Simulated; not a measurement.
Consider this model of amorphous Si12Sb12Se36. The frame is taken from the quench, at a set temperature of 300 K (mean kinetic temperature of the stretch 290 K), run with the CHGNet potential and a short-range wall. The volume is set by the preparation, not predicted. It is a model cell: composition and starting density were chosen by hand, and all elements were melted together. Levels lie close to the Fermi energy in this frame, and no moments were tried. The stretch lasted under a few ps.

```yaml
crystal:
  lattice:
    - [12.08266, 0.00000, 0.00000]
    - [0.00000, 12.08266, 0.00000]
    - [0.00000, 0.00000, 12.08266]
  atoms:
    - { symbol: Si, position: [0.20669, 0.48121, 0.26794] }
    - { symbol: Si, position: [0.40725, 0.24147, 0.75572] }
    - { symbol: Si, position: [0.92538, 0.06761, 0.32814] }
    - { symbol: Si, position: [0.27430, 0.31417, 0.03235] }
    - { symbol: Si, position: [0.94384, 0.10888, 0.54620] }
    - { symbol: Si, position: [0.73199, 0.61093, 0.57255] }
    - { symbol: Si, position: [0.70331, 0.55260, 0.11476] }
    - { symbol: Si, position: [0.16808, 0.78547, 0.88051] }
    - { symbol: Si, position: [0.59338, 0.58366, 0.38516] }
    - { symbol: Si, position: [0.44143, 0.01082, 0.54303] }
    - { symbol: Si, position: [0.05221, 0.33072, 0.38201] }
    - { symbol: Si, position: [0.76380, 0.61313, 0.88318] }
    - { symbol: Sb, position: [0.64204, 0.16729, 0.08580] }
    - { symbol: Sb, position: [0.48721, 0.41250, 0.32025] }
    - { symbol: Sb, position: [0.68971, 0.22538, 0.68958] }
    - { symbol: Sb, position: [0.16067, 0.71326, 0.56126] }
    - { symbol: Sb, position: [0.38301, 0.58764, 0.79671] }
    - { symbol: Sb, position: [0.30381, 0.04479, 0.85932] }
    - { symbol: Sb, position: [0.00517, 0.18002, 0.82906] }
    - { symbol: Sb, position: [0.76589, 0.99517, 0.87396] }
    - { symbol: Sb, position: [0.75581, 0.89741, 0.45572] }
    - { symbol: Sb, position: [0.14580, 0.89184, 0.12827] }
    - { symbol: Sb, position: [0.27623, 0.08769, 0.22121] }
    - { symbol: Sb, position: [0.43161, 0.93227, 0.30325] }
    - { symbol: Se, position: [0.25118, 0.32865, 0.84576] }
    - { symbol: Se, position: [0.55325, 0.67076, 0.55486] }
    - { symbol: Se, position: [0.24168, 0.32426, 0.38527] }
    - { symbol: Se, position: [0.67239, 0.96734, 0.06622] }
    - { symbol: Se, position: [0.49613, 0.36510, 0.65732] }
    - { symbol: Se, position: [0.86759, 0.62347, 0.03829] }
    - { symbol: Se, position: [0.59582, 0.54433, 0.95455] }
    - { symbol: Se, position: [0.72471, 0.78338, 0.80404] }
    - { symbol: Se, position: [0.39254, 0.94809, 0.06915] }
    - { symbol: Se, position: [0.71396, 0.45401, 0.45672] }
    - { symbol: Se, position: [0.15406, 0.45503, 0.09466] }
    - { symbol: Se, position: [0.16775, 0.15355, 0.03854] }
    - { symbol: Se, position: [0.69270, 0.38149, 0.18426] }
    - { symbol: Se, position: [0.36281, 0.84103, 0.50347] }
    - { symbol: Se, position: [0.07092, 0.69741, 0.75250] }
    - { symbol: Se, position: [0.04692, 0.52310, 0.35258] }
    - { symbol: Se, position: [0.63065, 0.68508, 0.23286] }
    - { symbol: Se, position: [0.87512, 0.90086, 0.25374] }
    - { symbol: Se, position: [0.87721, 0.71267, 0.51528] }
    - { symbol: Se, position: [0.24745, 0.71708, 0.03644] }
    - { symbol: Se, position: [0.58889, 0.94221, 0.63650] }
    - { symbol: Se, position: [0.05808, 0.99748, 0.44382] }
    - { symbol: Se, position: [0.36127, 0.58816, 0.31203] }
    - { symbol: Se, position: [0.95003, 0.00777, 0.71257] }
    - { symbol: Se, position: [0.99260, 0.29063, 0.55966] }
    - { symbol: Se, position: [0.80817, 0.50994, 0.73109] }
    - { symbol: Se, position: [0.30063, 0.11737, 0.63003] }
    - { symbol: Se, position: [0.81929, 0.25423, 0.88271] }
    - { symbol: Se, position: [0.33525, 0.82081, 0.79114] }
    - { symbol: Se, position: [0.43137, 0.31169, 0.12347] }
    - { symbol: Se, position: [0.03495, 0.90639, 0.94634] }
    - { symbol: Se, position: [0.52620, 0.14083, 0.87119] }
    - { symbol: Se, position: [0.76658, 0.13657, 0.45367] }
    - { symbol: Se, position: [0.27115, 0.53637, 0.61523] }
    - { symbol: Se, position: [0.50932, 0.11144, 0.39806] }
    - { symbol: Se, position: [0.95804, 0.23132, 0.23762] }
```

Calculation: PBE-D3(BJ), scalar-relativistic without spin-orbit coupling, PAW (unnamed code default set, large-core Se) (plane waves to 420 eV). Sampling: one k-point at (1/4, 1/4, 1/4); Fermi-Dirac width 0.05 eV; no spin polarisation. One k-point is coarse where levels lie close to the Fermi energy, as here: forces can move by some tenths of an eV/Å on a denser mesh.

Q: What static pressure (without the ions' kinetic part) does the frame have on this sampling and cutoff?

A: 0.20 GPa

Q: List the forces that the calculation returns.

A: 
```json
[
 {"atom": "Si1", "Fx": "1.21", "Fy": "-0.36", "Fz": "1.24"},
 {"atom": "Si2", "Fx": "-0.61", "Fy": "-0.34", "Fz": "0.36"},
 {"atom": "Si3", "Fx": "-0.74", "Fy": "-0.41", "Fz": "-0.47"},
 {"atom": "Si4", "Fx": "-1.09", "Fy": "0.01", "Fz": "0.35"},
 {"atom": "Si5", "Fx": "-0.49", "Fy": "-0.24", "Fz": "0.60"},
 {"atom": "Si6", "Fx": "0.79", "Fy": "-1.24", "Fz": "0.75"},
 {"atom": "Si7", "Fx": "-0.33", "Fy": "0.21", "Fz": "-0.46"},
 {"atom": "Si8", "Fx": "0.74", "Fy": "0.06", "Fz": "0.03"},
 {"atom": "Si9", "Fx": "0.32", "Fy": "-0.67", "Fz": "0.36"},
 {"atom": "Si10", "Fx": "0.44", "Fy": "-0.06", "Fz": "0.87"},
 {"atom": "Si11", "Fx": "-0.27", "Fy": "-0.02", "Fz": "-0.19"},
 {"atom": "Si12", "Fx": "-1.10", "Fy": "0.77", "Fz": "-0.44"},
 {"atom": "Sb13", "Fx": "-0.37", "Fy": "0.81", "Fz": "-0.42"},
 {"atom": "Sb14", "Fx": "-0.07", "Fy": "-0.09", "Fz": "0.43"},
 {"atom": "Sb15", "Fx": "-0.48", "Fy": "0.12", "Fz": "0.75"},
 {"atom": "Sb16", "Fx": "0.20", "Fy": "-0.58", "Fz": "0.10"},
 {"atom": "Sb17", "Fx": "-0.50", "Fy": "0.30", "Fz": "-0.12"},
 {"atom": "Sb18", "Fx": "-0.16", "Fy": "-0.63", "Fz": "1.39"},
 {"atom": "Sb19", "Fx": "0.62", "Fy": "0.27", "Fz": "0.07"},
 {"atom": "Sb20", "Fx": "-0.23", "Fy": "-0.51", "Fz": "-0.30"},
 {"atom": "Sb21", "Fx": "-0.37", "Fy": "-0.44", "Fz": "0.00"},
 {"atom": "Sb22", "Fx": "-0.01", "Fy": "-0.54", "Fz": "0.86"},
 {"atom": "Sb23", "Fx": "0.10", "Fy": "-0.03", "Fz": "0.04"},
 {"atom": "Sb24", "Fx": "0.72", "Fy": "-1.37", "Fz": "-0.04"},
 {"atom": "Se25", "Fx": "0.69", "Fy": "0.73", "Fz": "-1.22"},
 {"atom": "Se26", "Fx": "0.32", "Fy": "0.15", "Fz": "-0.28"},
 {"atom": "Se27", "Fx": "0.04", "Fy": "-0.35", "Fz": "-0.62"},
 {"atom": "Se28", "Fx": "0.20", "Fy": "-1.13", "Fz": "0.38"},
 {"atom": "Se29", "Fx": "0.94", "Fy": "0.35", "Fz": "-0.44"},
 {"atom": "Se30", "Fx": "0.14", "Fy": "-0.40", "Fz": "0.54"},
 {"atom": "Se31", "Fx": "0.54", "Fy": "0.12", "Fz": "0.05"},
 {"atom": "Se32", "Fx": "0.04", "Fy": "0.01", "Fz": "-0.13"},
 {"atom": "Se33", "Fx": "-0.76", "Fy": "0.92", "Fz": "-0.13"},
 {"atom": "Se34", "Fx": "1.28", "Fy": "0.40", "Fz": "0.44"},
 {"atom": "Se35", "Fx": "0.03", "Fy": "-0.57", "Fz": "-1.12"},
 {"atom": "Se36", "Fx": "-0.19", "Fy": "0.20", "Fz": "-0.54"},
 {"atom": "Se37", "Fx": "0.22", "Fy": "0.19", "Fz": "0.89"},
 {"atom": "Se38", "Fx": "-0.48", "Fy": "0.46", "Fz": "-0.42"},
 {"atom": "Se39", "Fx": "-1.30", "Fy": "-0.29", "Fz": "0.18"},
 {"atom": "Se40", "Fx": "-1.36", "Fy": "0.11", "Fz": "0.39"},
 {"atom": "Se41", "Fx": "0.52", "Fy": "1.10", "Fz": "-0.19"},
 {"atom": "Se42", "Fx": "-0.03", "Fy": "0.64", "Fz": "-0.26"},
 {"atom": "Se43", "Fx": "-0.24", "Fy": "0.39", "Fz": "-0.19"},
 {"atom": "Se44", "Fx": "-0.20", "Fy": "-0.73", "Fz": "0.17"},
 {"atom": "Se45", "Fx": "0.07", "Fy": "0.76", "Fz": "0.21"},
 {"atom": "Se46", "Fx": "0.45", "Fy": "0.60", "Fz": "0.15"},
 {"atom": "Se47", "Fx": "-1.20", "Fy": "-0.19", "Fz": "-0.74"},
 {"atom": "Se48", "Fx": "-0.11", "Fy": "0.11", "Fz": "-1.01"},
 {"atom": "Se49", "Fx": "0.28", "Fy": "0.58", "Fz": "0.56"},
 {"atom": "Se50", "Fx": "-0.19", "Fy": "-0.11", "Fz": "-0.42"},
 {"atom": "Se51", "Fx": "0.38", "Fy": "0.28", "Fz": "0.16"},
 {"atom": "Se52", "Fx": "-0.80", "Fy": "0.14", "Fz": "0.37"},
 {"atom": "Se53", "Fx": "0.23", "Fy": "0.01", "Fz": "-0.45"},
 {"atom": "Se54", "Fx": "0.48", "Fy": "-0.12", "Fz": "-0.55"},
 {"atom": "Se55", "Fx": "0.02", "Fy": "0.37", "Fz": "-0.14"},
 {"atom": "Se56", "Fx": "-0.23", "Fy": "0.02", "Fz": "-0.88"},
 {"atom": "Se57", "Fx": "1.38", "Fy": "-0.85", "Fz": "-0.16"},
 {"atom": "Se58", "Fx": "0.30", "Fy": "0.33", "Fz": "-0.27"},
 {"atom": "Se59", "Fx": "-0.19", "Fy": "0.59", "Fz": "-0.22"},
 {"atom": "Se60", "Fx": "0.43", "Fy": "0.10", "Fz": "0.09"}
]
```
(forces in eV/Å)
